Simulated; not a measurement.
System: SiO2 (P6₃/mmc, No. 194, 12 atoms in the cell; start mp-7087; a measured phase of this formula has another space group). Method: PBE0 (plane waves, PAW).

Run with plane-wave cutoff 460 eV, 6×6×4 k mesh (along the axes of the cell as run), Fermi–Dirac smearing 0.01 eV, scalar-relativistic PAW data made under PBE.

Cell (relaxed with PBEsol):

O2Si is modelled in the hexagonal space group P6₃/mmc (No. 194), Pearson symbol hP12. Cell: a = 5.2553 Å, b = 5.2553 Å, c = 8.5766 Å, α = 90.00°, β = 90.00°, γ = 120.00°. Si on 4f sees 4 O at 1.609 Å (tetrahedral). O1 on 6g is surrounded by 2 Si at 1.609 Å (linear). O2 on 2c is surrounded by 2 Si at 1.609 Å (linear). (Neighbours: up to the widest gap in distance over summed covalent radii, below 1.35, at either atom.)

Q: Predict the band gap.

A: 
- band gap: 7.89 eV (on the SCF k mesh) (direct)

Note: cell and atoms aren't relaxed at this level (pressure -2.1 GPa).

Static lattice: no zero-point or thermal effects.

A start named mp-… is a Materials Project structure, which need not be a measured phase.

The program is a code for electronic structure.
